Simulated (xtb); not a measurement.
xtb 6.7.1, GFN2-xTB: Zn(F)(Cp) ([F][Zn+].c1cc[cH-]c1), 12 atoms. The geometry is a generated start, not checked to be a minimum at this level.

* **method**: GFN2-xTB
* **--acc**: 1 (default)
* **--etemp (K)**: 300 (default)
* **detailed input (--input)**: none: ANC optimiser, Lindh (1995) Hessian, microcycle=20, maxdispl=1.0, hlow=0.01 (default)
* **basis functions**: 33
* **valence electrons**: 34

```xyz
12

Zn     1.2797    -0.1393     0.6398
F      2.7909    -0.1598     1.3885
C     -0.6952    -0.9645     0.4334
C     -0.0570    -0.9426    -0.8417
C      0.2041     0.4154    -1.1747
C     -0.2674     1.2276    -0.1128
C     -0.8213     0.3805     0.8806
H     -1.1865    -1.8166     0.8707
H      0.0067    -1.7744    -1.5213
H      0.5181     0.7693    -2.1411
H     -0.3594     2.2994    -0.1401
H     -1.4128     0.7051     1.7187
```

Charge 0 and multiplicity 1 are set for this test and not shown to be the ground state.

The structure is relaxed from this start with --opt LEVEL for the levels crude, sloppy, loose, lax, normal, tight, vtight, extreme, once each. Up to the end of the extreme run atoms move by at most 0.85 Å along an axis.

### Question
What is the loosest level that ends within 1 meV of the extreme run, and how many cycles does it take?

### Answer
normal: 41 cycles against 48, ending 0.17 meV above.

```json
[
 {"level": "crude", "cycles": "1", "energy above the extreme run (meV)": "450", "gradient norm (eV/Å)": "0.12"},
 {"level": "sloppy", "cycles": "1", "energy above the extreme run (meV)": "450", "gradient norm (eV/Å)": "0.12"},
 {"level": "loose", "cycles": "1", "energy above the extreme run (meV)": "450", "gradient norm (eV/Å)": "0.12"},
 {"level": "lax", "cycles": "1", "energy above the extreme run (meV)": "450", "gradient norm (eV/Å)": "0.12"},
 {"level": "normal", "cycles": "41", "energy above the extreme run (meV)": "0.17", "gradient norm (eV/Å)": "0.033"},
 {"level": "tight", "cycles": "43", "energy above the extreme run (meV)": "0.11", "gradient norm (eV/Å)": "0.017"},
 {"level": "vtight", "cycles": "48", "energy above the extreme run (meV)": "under 0.01", "gradient norm (eV/Å)": "0.0020"},
 {"level": "extreme", "cycles": "48", "energy above the extreme run (meV)": "—", "gradient norm (eV/Å)": "0.0020"}
]
```
